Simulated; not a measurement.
```
CELL_PARAMETERS angstrom
     -7.12168     0.00531    -7.01672
      7.11791    -0.00207    -7.01292
      0.00518    -9.98977     0.00231
ATOMIC_POSITIONS crystal
  Ba 0.46869 0.52260 0.75330
  Ba 0.97104 0.01636 0.75119
  Ba 0.52896 0.48364 0.24881
  Ba 0.03131 0.97740 0.24670
  Ba 0.02376 0.47337 0.24864
  Ba 0.51295 0.96888 0.24691
  Ba 0.98705 0.53112 0.75309
  Ba 0.47624 0.02663 0.75136
  Zr 0.25000 0.25000 0.00000
  Zr 0.75000 0.75000 0.00000
  Ti 0.25000 0.75000 0.00000
  Zr 0.75000 0.25000 0.00000
  Zr 0.25000 0.75000 0.50000
  Zr 0.75000 0.25000 0.50000
  Zr 0.25000 0.25000 0.50000
  Zr 0.75000 0.75000 0.50000
  S  0.72578 0.71085 0.75029
  S  0.21637 0.21912 0.75038
  S  0.28363 0.28088 0.24962
  S  0.77422 0.78915 0.24971
  S  0.22271 0.72449 0.24384
  S  0.70873 0.21881 0.24977
  S  0.79127 0.28119 0.75023
  S  0.27729 0.77551 0.75616
  S  0.00048 0.21412 0.03746
  S  0.49448 0.71544 0.02849
  S  0.00552 0.78456 0.97151
  S  0.49952 0.28588 0.96254
  S  0.21592 0.50646 0.97216
  S  0.71392 0.99970 0.96222
  S  0.78608 0.50030 0.03778
  S  0.28408 0.99354 0.02784
  S  0.79058 0.50027 0.46230
  S  0.29097 0.99968 0.47052
  S  0.20903 0.50032 0.52948
  S  0.70942 0.99973 0.53770
  S  0.00055 0.79048 0.52905
  S  0.49985 0.29110 0.53819
  S  0.00015 0.20890 0.46181
  S  0.49945 0.70952 0.47095
```

The numbers are results of PBE (plane waves to 420 eV, PAW), not measurements. No spin–orbit coupling; the runs are not spin-polarised; PBE gaps are too small against experiment. Its k-point mesh 2×2×2, Fermi–Dirac width 0.01 eV.

Question: Give the composition and order of this alloy cell, and its volume, Ba–S and Zr–S bond lengths and gap.

Answer: A 40-atom cell of Ba(Zr,Ti)S3 started in the GdFeO3-type perovskite structure, site fractions Zr 0.875, Ti 0.125, short-range order -0.14 in the first shell of the mixed sites (0 is random, a negative value favours unlike neighbours), space group P-1 at the end.
| Quantity | Value |
|---|---|
| volume per atom | 24.95 Å³ |
| Ba–S bonds | 3.343 Å on average, from 3.150 to 3.897 (70; only pairs up to about 3.9 Å are counted, and others lie just beyond, so the mean, upper end and count depend on this cutoff) |
| S–Zr bonds | 2.556 Å on average, from 2.534 to 2.605 (42) |
| PBE gap over the mesh and a search of the zone | 0.77 eV |
